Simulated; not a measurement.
Starting geometry of a relaxation of a model of amorphous Si$_{24}$O$_{53}$P$_{2}$, as a machine-learned potential (CHGNet) left it. It is a model cell: composition and starting density were chosen by hand, and all elements were melted together.

```yaml
crystal:
  lattice:
    - [10.59258, 0.00000, 0.00000]
    - [0.00000, 10.59258, 0.00000]
    - [0.00000, 0.00000, 10.59258]
  atoms:
    - { symbol: Si, position: [0.60486, 0.92537, 0.81545] }
    - { symbol: Si, position: [0.11446, 0.18296, 0.48617] }
    - { symbol: Si, position: [0.57454, 0.56272, 0.42586] }
    - { symbol: Si, position: [0.86281, 0.85280, 0.70356] }
    - { symbol: Si, position: [0.86488, 0.21633, 0.86703] }
    - { symbol: Si, position: [0.73066, 0.02671, 0.04888] }
    - { symbol: Si, position: [0.18419, 0.49608, 0.90413] }
    - { symbol: Si, position: [0.90775, 0.81550, 0.16741] }
    - { symbol: Si, position: [0.10820, 0.92695, 0.34276] }
    - { symbol: Si, position: [0.65918, 0.67476, 0.68303] }
    - { symbol: Si, position: [0.81227, 0.56858, 0.26540] }
    - { symbol: Si, position: [0.00695, 0.45384, 0.40786] }
    - { symbol: Si, position: [0.31407, 0.00599, 0.77350] }
    - { symbol: Si, position: [0.37512, 0.10021, 0.50704] }
    - { symbol: Si, position: [0.40704, 0.44720, 0.09922] }
    - { symbol: Si, position: [0.15101, 0.76532, 0.76479] }
    - { symbol: Si, position: [0.58732, 0.26552, 0.46920] }
    - { symbol: Si, position: [0.14196, 0.23819, 0.77984] }
    - { symbol: Si, position: [0.93941, 0.57817, 0.01854] }
    - { symbol: Si, position: [0.14773, 0.66638, 0.50072] }
    - { symbol: Si, position: [0.42183, 0.68579, 0.21707] }
    - { symbol: Si, position: [0.23011, 0.53723, 0.28537] }
    - { symbol: Si, position: [0.53680, 0.19749, 0.17803] }
    - { symbol: Si, position: [0.39251, 0.96877, 0.26209] }
    - { symbol: O, position: [0.22421, 0.88834, 0.81692] }
    - { symbol: O, position: [0.24987, 0.57105, 0.43491] }
    - { symbol: O, position: [0.10132, 0.19324, 0.63867] }
    - { symbol: O, position: [0.47812, 0.20399, 0.55745] }
    - { symbol: O, position: [0.06466, 0.48917, 0.00364] }
    - { symbol: O, position: [0.45539, 0.63166, 0.35786] }
    - { symbol: O, position: [0.00563, 0.81515, 0.74111] }
    - { symbol: O, position: [0.88346, 0.43236, 0.68121] }
    - { symbol: O, position: [0.42648, 0.08912, 0.17166] }
    - { symbol: O, position: [0.66629, 0.57476, 0.30361] }
    - { symbol: O, position: [0.67749, 0.53673, 0.76077] }
    - { symbol: O, position: [0.45423, 0.83645, 0.20853] }
    - { symbol: O, position: [0.49844, 0.32220, 0.09297] }
    - { symbol: O, position: [0.58661, 0.41798, 0.48449] }
    - { symbol: O, position: [0.67049, 0.13385, 0.14116] }
    - { symbol: O, position: [0.96354, 0.72743, 0.05128] }
    - { symbol: O, position: [0.11195, 0.79476, 0.42243] }
    - { symbol: O, position: [0.58051, 0.77563, 0.76707] }
    - { symbol: O, position: [0.17374, 0.64297, 0.85628] }
    - { symbol: O, position: [0.32019, 0.42548, 0.22773] }
    - { symbol: O, position: [0.04105, 0.30742, 0.43533] }
    - { symbol: O, position: [0.44184, 0.00375, 0.40553] }
    - { symbol: O, position: [0.02881, 0.56722, 0.51257] }
    - { symbol: O, position: [0.86981, 0.57646, 0.87925] }
    - { symbol: O, position: [0.24115, 0.95527, 0.27296] }
    - { symbol: O, position: [0.79532, 0.90897, 0.12271] }
    - { symbol: O, position: [0.01170, 0.90941, 0.22614] }
    - { symbol: O, position: [0.78788, 0.35364, 0.88573] }
    - { symbol: O, position: [0.01609, 0.22578, 0.86821] }
    - { symbol: O, position: [0.26324, 0.18681, 0.44370] }
    - { symbol: O, position: [0.31523, 0.46130, 0.97675] }
    - { symbol: O, position: [0.58823, 0.64750, 0.55172] }
    - { symbol: O, position: [0.48023, 0.58552, 0.11196] }
    - { symbol: O, position: [0.25313, 0.14046, 0.82631] }
    - { symbol: O, position: [0.45330, 0.97466, 0.81873] }
    - { symbol: O, position: [0.84662, 0.97754, 0.59533] }
    - { symbol: O, position: [0.81697, 0.17248, 0.72442] }
    - { symbol: O, position: [0.84047, 0.52025, 0.12151] }
    - { symbol: O, position: [0.20734, 0.71516, 0.63145] }
    - { symbol: O, position: [0.06228, 0.04789, 0.42965] }
    - { symbol: O, position: [0.71744, 0.17715, 0.51522] }
    - { symbol: O, position: [0.17826, 0.38910, 0.79116] }
    - { symbol: O, position: [0.83256, 0.11201, 0.97070] }
    - { symbol: O, position: [0.79803, 0.72883, 0.63981] }
    - { symbol: O, position: [0.61816, 0.96988, 0.96454] }
    - { symbol: O, position: [0.86089, 0.46286, 0.36601] }
    - { symbol: O, position: [0.63017, 0.02817, 0.68237] }
    - { symbol: O, position: [0.56195, 0.24145, 0.32251] }
    - { symbol: O, position: [0.31457, 0.01538, 0.61836] }
    - { symbol: O, position: [0.86409, 0.71406, 0.27641] }
    - { symbol: O, position: [0.77691, 0.90104, 0.81846] }
    - { symbol: O, position: [0.26619, 0.66605, 0.20557] }
    - { symbol: O, position: [0.08337, 0.49471, 0.27728] }
    - { symbol: P, position: [0.80970, 0.47180, 0.79160] }
    - { symbol: P, position: [0.75077, 0.08666, 0.62839] }
```

These are PBE, scalar-relativistic without spin-orbit coupling (plane waves to 420 eV, PAW) values and carry that method's errors. Sampling: the zone centre alone; Fermi-Dirac width 0.02 eV; no spin polarisation. The cell is held.

Bonds are counted up to Si-Si 2.60 Å, Si-O 1.96 Å, Si-P 2.55 Å, O-O 1.58 Å, O-P 2.08 Å, P-P 2.50 Å. Two cations that share two anions don't count as bonded, nor two that share one unless they lie closer than Si-Si 2.38 Å, Si-P 2.33 Å, P-P 2.29 Å.

What does the relaxation do?

The energy falls by 1 meV/atom in 12 steps, and the largest force component goes from 0.36 to 0.016 eV/Å. Self-consistency was reached. Stress components of up to 4.3 GPa stay. Mean coordination at one set of cut-offs (metal atoms count anions alone where O, N, F or Cl are present): Si 4.04 to 4.04, O 1.98 to 1.98, P 4.00 to 4.00. A later run seeded with moments lost them.

How do the atoms move (Å, apart from the cell's own change and a common shift)?


```json
[
 {"atom": "O34", "dx": "-0.06", "dy": "-0.32", "dz": "-0.06"},
 {"atom": "O74", "dx": "-0.23", "dy": "-0.02", "dz": "-0.01"},
 {"atom": "O51", "dx": "-0.15", "dy": "-0.03", "dz": "0.13"},
 {"atom": "O38", "dx": "-0.15", "dy": "-0.04", "dz": "0.05"},
 {"atom": "O30", "dx": "0.08", "dy": "0.11", "dz": "-0.03"},
 {"atom": "O32", "dx": "0.11", "dy": "0.03", "dz": "0.05"},
 {"atom": "O56", "dx": "0.10", "dy": "-0.04", "dz": "-0.05"},
 {"atom": "O40", "dx": "0.02", "dy": "-0.03", "dz": "0.11"},
 {"atom": "O36", "dx": "-0.04", "dy": "0.06", "dz": "-0.09"},
 {"atom": "O59", "dx": "-0.01", "dy": "-0.07", "dz": "-0.08"},
 {"atom": "Si8", "dx": "-0.09", "dy": "-0.03", "dz": "0.05"},
 {"atom": "O49", "dx": "-0.08", "dy": "0.00", "dz": "-0.06"},
 {"atom": "O33", "dx": "-0.08", "dy": "0.06", "dz": "-0.01"},
 {"atom": "O62", "dx": "0.05", "dy": "-0.08", "dz": "0.03"},
 {"atom": "Si11", "dx": "-0.05", "dy": "-0.08", "dz": "0.01"},
 {"atom": "Si24", "dx": "-0.08", "dy": "0.03", "dz": "-0.05"},
 {"atom": "O70", "dx": "0.04", "dy": "0.04", "dz": "0.07"},
 {"atom": "O39", "dx": "-0.06", "dy": "-0.06", "dz": "0.00"},
 {"atom": "O73", "dx": "-0.08", "dy": "-0.03", "dz": "-0.02"},
 {"atom": "O28", "dx": "-0.01", "dy": "-0.08", "dz": "0.01"},
 {"atom": "O47", "dx": "0.07", "dy": "0.01", "dz": "0.05"},
 {"atom": "O46", "dx": "-0.06", "dy": "-0.04", "dz": "-0.04"},
 {"atom": "P78", "dx": "0.07", "dy": "0.03", "dz": "0.03"},
 {"atom": "O31", "dx": "0.02", "dy": "0.05", "dz": "-0.06"},
 {"atom": "O69", "dx": "-0.04", "dy": "0.03", "dz": "-0.06"},
 {"atom": "O50", "dx": "-0.04", "dy": "-0.02", "dz": "-0.06"},
 {"atom": "O26", "dx": "0.07", "dy": "0.03", "dz": "0.01"},
 {"atom": "O44", "dx": "0.06", "dy": "0.04", "dz": "0.01"},
 {"atom": "Si19", "dx": "0.04", "dy": "-0.02", "dz": "0.06"},
 {"atom": "O48", "dx": "0.04", "dy": "0.03", "dz": "0.05"},
 {"atom": "O35", "dx": "0.07", "dy": "0.00", "dz": "-0.01"},
 {"atom": "Si20", "dx": "0.06", "dy": "0.01", "dz": "0.03"},
 {"atom": "O63", "dx": "0.06", "dy": "0.01", "dz": "0.03"},
 {"atom": "Si21", "dx": "0.01", "dy": "0.06", "dz": "-0.03"},
 {"atom": "Si10", "dx": "0.05", "dy": "-0.01", "dz": "-0.04"},
 {"atom": "Si12", "dx": "0.05", "dy": "0.03", "dz": "0.03"},
 {"atom": "Si3", "dx": "-0.02", "dy": "-0.06", "dz": "-0.02"},
 {"atom": "O29", "dx": "0.04", "dy": "-0.02", "dz": "0.05"},
 {"atom": "O57", "dx": "0.02", "dy": "0.05", "dz": "-0.02"},
 {"atom": "O42", "dx": "0.02", "dy": "-0.02", "dz": "-0.05"},
 {"atom": "O77", "dx": "0.03", "dy": "0.04", "dz": "0.02"},
 {"atom": "Si17", "dx": "-0.05", "dy": "-0.03", "dz": "0.01"},
 {"atom": "Si14", "dx": "-0.03", "dy": "-0.05", "dz": "-0.01"},
 {"atom": "O55", "dx": "0.04", "dy": "0.04", "dz": "0.00"},
 {"atom": "O67", "dx": "-0.04", "dy": "0.04", "dz": "0.00"},
 {"atom": "O41", "dx": "0.04", "dy": "0.01", "dz": "0.04"},
 {"atom": "Si6", "dx": "-0.04", "dy": "-0.01", "dz": "-0.04"},
 {"atom": "Si1", "dx": "0.01", "dy": "-0.02", "dz": "-0.05"},
 {"atom": "O43", "dx": "-0.05", "dy": "0.01", "dz": "0.02"},
 {"atom": "Si15", "dx": "0.04", "dy": "0.04", "dz": "0.00"},
 {"atom": "O25", "dx": "-0.03", "dy": "0.01", "dz": "0.04"},
 {"atom": "O68", "dx": "0.04", "dy": "0.02", "dz": "-0.03"},
 {"atom": "Si22", "dx": "0.04", "dy": "0.03", "dz": "0.01"},
 {"atom": "Si9", "dx": "-0.04", "dy": "0.00", "dz": "0.03"},
 {"atom": "O52", "dx": "0.04", "dy": "0.03", "dz": "0.01"},
 {"atom": "O66", "dx": "0.02", "dy": "-0.01", "dz": "0.04"},
 {"atom": "O53", "dx": "0.02", "dy": "-0.04", "dz": "0.01"},
 {"atom": "O60", "dx": "0.00", "dy": "0.03", "dz": "-0.03"},
 {"atom": "O37", "dx": "0.03", "dy": "0.03", "dz": "0.00"},
 {"atom": "O45", "dx": "0.03", "dy": "0.02", "dz": "-0.01"},
 {"atom": "Si4", "dx": "0.01", "dy": "0.03", "dz": "-0.03"},
 {"atom": "O58", "dx": "0.03", "dy": "0.00", "dz": "-0.01"},
 {"atom": "O27", "dx": "0.02", "dy": "0.02", "dz": "0.00"},
 {"atom": "O76", "dx": "0.02", "dy": "0.02", "dz": "0.00"},
 {"atom": "Si13", "dx": "-0.01", "dy": "-0.02", "dz": "-0.02"},
 {"atom": "Si23", "dx": "-0.03", "dy": "0.01", "dz": "0.00"},
 {"atom": "O64", "dx": "0.00", "dy": "0.01", "dz": "0.03"},
 {"atom": "O61", "dx": "0.00", "dy": "0.03", "dz": "0.00"},
 {"atom": "O75", "dx": "0.00", "dy": "0.00", "dz": "-0.03"},
 {"atom": "Si7", "dx": "0.02", "dy": "0.01", "dz": "0.02"},
 {"atom": "Si2", "dx": "0.02", "dy": "0.01", "dz": "0.00"},
 {"atom": "O71", "dx": "-0.01", "dy": "0.02", "dz": "0.00"},
 {"atom": "Si5", "dx": "0.02", "dy": "0.02", "dz": "0.00"},
 {"atom": "O72", "dx": "-0.02", "dy": "-0.01", "dz": "0.00"},
 {"atom": "Si18", "dx": "0.02", "dy": "0.00", "dz": "0.01"},
 {"atom": "O54", "dx": "0.01", "dy": "0.00", "dz": "-0.02"},
 {"atom": "P79", "dx": "0.00", "dy": "0.02", "dz": "0.00"},
 {"atom": "O65", "dx": "-0.02", "dy": "0.01", "dz": "0.00"},
 {"atom": "Si16", "dx": "0.00", "dy": "0.01", "dz": "0.01"}
]
```
